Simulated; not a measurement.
Rb: response to strain

The reference is Rb in the bcc (W type) structure (space group Im-3m, No. 229; a = 5.5713 Å; relaxed with 0.1 eV smearing). Axes: x, y, z lie along the cube axes.

Strains are applied to the cell and any free atomic positions relax; under biaxial strain the out-of-plane vector relaxes too.

Method: PBEsol, no spin-orbit coupling.

Notes on the quantities. energy relative to the base: free energy F.

| change | ratio −ε⊥/ε∥ | energy relative to the base |
|---|---|---|
| base | – | 0 meV/atom |
| biaxial strain −3.00 %, plane normal [001], relaxed out of plane | 2.02 | +0.4 meV/atom |
| biaxial strain −2.50 %, plane normal [001], relaxed out of plane | 1.95 | +0.3 meV/atom |
| biaxial strain −1.50 %, plane normal [001], relaxed out of plane | 1.86 | +0.1 meV/atom |
| biaxial strain −1.00 %, plane normal [001], relaxed out of plane | 1.76 | +0.1 meV/atom |
| biaxial strain −0.50 %, plane normal [001], relaxed out of plane | – | 0.0 meV/atom |
| biaxial strain +1.00 %, plane normal [001], relaxed out of plane | 1.64 | +0.1 meV/atom |
| biaxial strain +1.50 %, plane normal [001], relaxed out of plane | 1.56 | +0.2 meV/atom |
| biaxial strain +2.00 %, plane normal [001], relaxed out of plane | 1.52 | +0.3 meV/atom |
| biaxial strain +2.50 %, plane normal [001], relaxed out of plane | 1.48 | +0.6 meV/atom |

No phonon test of stability was made. The final runs are not spin-polarised.
